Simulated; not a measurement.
## (GaAs)5/(HgS)7 zinc blende (110) superlattice on GaAs (HgS held in this type, which need not be the stable form) (the substrate's cell is 0.1 % off cubic on its mesh, so the two in-plane strains differ)

A (110) superlattice of 5 layers of GaAs and 7 of HgS (both in the zinc blende type), in-plane lattice that of GaAs; the cell holds Ga5As5Hg7S7 (HgS held in this type, which need not be the stable form); the substrate's cell, relaxed on its own mesh, departs from cubic by 0.1 %.

Computed with PBE (plane waves to 420 eV, PAW). No spin–orbit coupling; with elements this heavy it can move edges by tenths of an eV. Its k-point mesh 8×6×2, Fermi–Dirac width 0.01 eV.

```
Quantity                                                                                                                   Value
----------------------------------------------------------------------  --------------------------------------------------------
period                                                                                                                   25.54 Å
in-plane lattice vector                                                                                                  4.064 Å
strain of bulk HgS held on this lattice, in plane and along the normal                           -4.08 and -4.17 %, then +4.08 %
PBE gap of the superlattice over the mesh and listed points off it      under 0.05 eV, a closing that PBE's small gaps can cause
```

```
CELL_PARAMETERS angstrom
      4.06417     0.00000     0.00000
      0.00000     5.74176     0.00000
      0.00000     0.00000    25.53655
ATOMIC_POSITIONS crystal
  Ga 0.00000 0.97225 0.99961
  As 0.50000 0.21424 0.00266
  Ga 0.50000 0.46515 0.08076
  As 0.00000 0.71458 0.07903
  Ga 0.00000 0.96448 0.15951
  As 0.50000 0.21464 0.15951
  Ga 0.50000 0.46515 0.23826
  As 0.00000 0.71458 0.24000
  Ga 0.00000 0.97225 0.31942
  As 0.50000 0.21424 0.31637
  Hg 0.50000 0.48891 0.39547
  S  0.00000 0.77930 0.39998
  Hg 0.00000 0.02470 0.48691
  S  0.50000 0.29379 0.48722
  Hg 0.50000 0.51699 0.57395
  S  0.00000 0.78989 0.57262
  Hg 0.00000 0.01358 0.65951
  S  0.50000 0.28766 0.65951
  Hg 0.50000 0.51699 0.74508
  S  0.00000 0.78989 0.74641
  Hg 0.00000 0.02470 0.83211
  S  0.50000 0.29379 0.83181
  Hg 0.50000 0.48891 0.92356
  S  0.00000 0.77930 0.91904
```
